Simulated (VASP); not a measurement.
# NaF: band gap against strain

NaF (rock salt, Fm-3m, 12.407 Å³/atom and stress up to 0.12 GPa in the relaxed cell, cube axes along x, y and z) under an equal strain ε along x and y, with z held. PBEsol in VASP (plane waves, PAW), 600 eV, 12×12×12 Γ-centred mesh, Gaussian smearing 0.05 eV; ions are relaxed, or left where forces stay under 0.02 eV/Å, within the symmetry of each cell. Gaps are the smallest on the run's k-mesh, which can miss an edge that lies off it, without spin-orbit coupling; in all rows the valence edge lies at Γ and the conduction edge at Γ.

Here s stands for strain and Eg for gap.

| strain (%) | gap (eV) |
|---|---|
| -3.00 | ? |
| -1.50 | 6.335 |
| -1.00 | 6.282 |
| -0.50 | 6.229 |
| 0.00 | 6.176 |

Q: Using a straight line, estimate the missing Eg at s = -3.00 from the other rows, showing the fit.

A: Means: s -0.75000, Eg 6.2555. About the means, the sum of products is -0.13250 and the sum of squares of s is 1.2500; the slope is their ratio. Least squares gives Eg = 6.1760 - 0.10600·s. Residuals (row less fit): 0.0000, 0.0000, 0.0000, 0.0000; standard error 0.0000 (degrees of freedom: 2). Over these rows the gap moves by -10.60 ± 0.01 eV per unit strain. At the withheld row, Eg = 6.1760 - 0.10600 × (-3.0) = 6.4940 eV. The calculation gives 6.501 eV, 0.0070 eV above the prediction (2.2 % of the range of Eg in the table). The row lies outside the fitted rows, so this is an extrapolation. The scatter of the fitted rows lies at the last printed digit.

A polynomial of degree 2 through the 6 other runs of the series gives 6.501 there, so most of the miss is curvature that the fit leaves out. Rows are the converged runs of the series near zero and its far end, less any whose ions stayed unrelaxed beside relaxed ones; series whose fitted rows scatter by over a few per cent of the range, as at a crossing or softening among them, aren't shown in this form. Most that stay on the fit to the last digits aren't either.
